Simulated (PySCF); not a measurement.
PySCF 2.14.0, CAM-B3LYP/def2-svp: selenium hexafluoride (F[Se](F)(F)(F)(F)F), 7 atoms. The geometry is a generated start, not checked to be a minimum at this level.

```json
{
  "task": "energy",
  "method": "cam-b3lyp",
  "basis": "def2-svp",
  "two_electron_scheme": "exact four-centre integrals",
  "mf.init_guess": "minao (default)",
  "mf.DIIS": "CDIIS (default)",
  "mf.diis_space": "8 (default)",
  "mf.grids.level": "3 (default)",
  "basis_functions": "116",
  "grid_points": "106000"
}
```

```xyz
7

F      0.7143    -0.5008    -1.4750
Se     0.0007    -0.0002    -0.0007
F      1.3741    -0.5602     0.8574
F     -0.7324    -1.5401     0.1682
F     -1.3758     0.5595    -0.8552
F      0.7340     1.5399    -0.1679
F     -0.7150     0.5019     1.4734
```
Charge 0, spin multiplicity 1.

The reference run uses exact four-centre integrals. Single runs; times are not shown.

Settings tried, all else as in the reference:
- mol.max_memory = 200 MB, mf.direct_scf_tol = 1e-06, mf.conv_tol = 1e-06 Hartree
- mol.max_memory = 200 MB, mf.direct_scf_tol = 1e-07, mf.conv_tol = 1e-06 Hartree
- mol.max_memory = 200 MB, mf.direct_scf_tol = 1e-08, mf.conv_tol = 1e-06 Hartree
- mol.max_memory = 200 MB, mf.direct_scf_tol = 1e-10
- mol.max_memory = 200 MB, mf.direct_scf_tol = 1e-11

Q: Sort the settings: which keep to the reference within 1.0 meV/atom in energy, and which don't?

A: Within it: mol.max_memory = 200 MB, mf.direct_scf_tol = 1e-11; mol.max_memory = 200 MB, mf.direct_scf_tol = 1e-10; mol.max_memory = 200 MB, mf.direct_scf_tol = 1e-08, mf.conv_tol = 1e-06 Hartree; mol.max_memory = 200 MB, mf.direct_scf_tol = 1e-07, mf.conv_tol = 1e-06 Hartree. Outside: mol.max_memory = 200 MB, mf.direct_scf_tol = 1e-06, mf.conv_tol = 1e-06 Hartree.

```
setting                                                                          energy against the reference
-------------------------------------------------------------------------------  ----------------------------
mol.max_memory = 200 MB, mf.direct_scf_tol = 1e-11                                       under 0.001 meV/atom
mol.max_memory = 200 MB, mf.direct_scf_tol = 1e-10                                       under 0.001 meV/atom
mol.max_memory = 200 MB, mf.direct_scf_tol = 1e-08, mf.conv_tol = 1e-06 Hartree              −0.0049 meV/atom
mol.max_memory = 200 MB, mf.direct_scf_tol = 1e-07, mf.conv_tol = 1e-06 Hartree               +0.095 meV/atom
mol.max_memory = 200 MB, mf.direct_scf_tol = 1e-06, mf.conv_tol = 1e-06 Hartree                 +3.7 meV/atom
```

Total energies are compared; such shifts often cancel in part in energy differences. The small max_memory forces a fully direct SCF, where direct_scf_tol acts on all two-electron integrals; the reference holds the full-range integrals in memory and recomputes only those of CAM-B3LYP's long-range exchange. Also tried and not ranked: mol.max_memory = 200 MB, mf.direct_scf_tol = 1e-08 (ended without SCF convergence in 50 cycles); mol.max_memory = 200 MB, mf.direct_scf_tol = 1e-09 (ended without SCF convergence in 50 cycles); mol.max_memory = 200 MB, mf.direct_scf_tol = 1e-12 (same energy as a listed run); mol.max_memory = 200 MB (same energy as a listed run). The tolerance is a choice made for this comparison.
